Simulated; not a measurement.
Consider a periodic stack without vacuum, fcc Pt (0 0 1) on tetragonal PbTiO3 (0 0 1) (film strained to the substrate, faces as cut): substrate slab Pb3Ti3O9, film Pt12, surface cells [[0, 1], [-1, 0]] and [[0, -1], [2, 1]], film strained by -3.3 and -3.3 %, faces O/Pb and Pt/Pt as cut (like faces can put a slab off its formula). Its start:

```xyz
27
Lattice="3.8390 0.0000 -0.0467 0.0000 3.8390 -0.0698 -0.0151 -1.7823 29.2500" Properties=species:S:1:pos:R:3 pbc="T T T"
Pb     3.6859    -0.2580     4.9363
Ti     1.7317     1.6102     2.8196
O      1.7081     1.5715     1.1158
O      1.7460    -0.2925     3.4464
O      3.6629     1.6303     3.3867
Pb     3.7508    -0.1598     9.9748
Ti     1.8060     1.7218     7.8281
O      1.7840     1.6886     6.1033
O      1.8145    -0.1860     8.4432
O      3.7332     1.7343     8.3849
Pb     3.8438    -0.0407    14.9538
Ti     1.8848     1.8280    12.7781
O      1.8533     1.7869    11.0481
O      1.9055    -0.0740    13.3504
O      3.8177     1.8534    13.2921
Pt     3.2124     1.1823    19.5827
Pt     1.2881    -0.7323    19.6399
Pt     1.2637     1.1430    17.4167
Pt     3.1620    -0.7976    17.5647
Pt     3.2915     1.2953    23.8662
Pt     1.3722    -0.6240    23.9122
Pt     1.3335     1.2419    21.7452
Pt     3.2526    -0.6778    21.7474
Pt     3.3767     1.4146    28.0314
Pt     1.4475    -0.5162    28.2744
Pt     1.4127     1.3491    26.0267
Pt     3.3293    -0.5668    26.0388
```

The start was prepared with a machine-learned potential, and the result is one local minimum, with the in-plane cell held and forces under 0.04 eV/Å; the film can end far from its bulk form.

Computed with PBE (plane waves to 420 eV, PAW). No spin–orbit coupling; the runs are not spin-polarised. Its k-point mesh 8×8×1, Fermi–Dirac width 0.05 eV.

Question: Predict the relaxed interface.

Answer: 
- interface area = 14.7 Å²
- period = 28.54 Å
- gaps between the outermost planes at the two interfaces = 2.26 and 1.97 Å
- Pb–Pt contacts across the interfaces within 1.22 times the sum of covalent radii = 4, mean 3.02 Å
- O–Pt contacts across the interfaces within 1.22 times the sum of covalent radii = 1, mean 1.97 Å
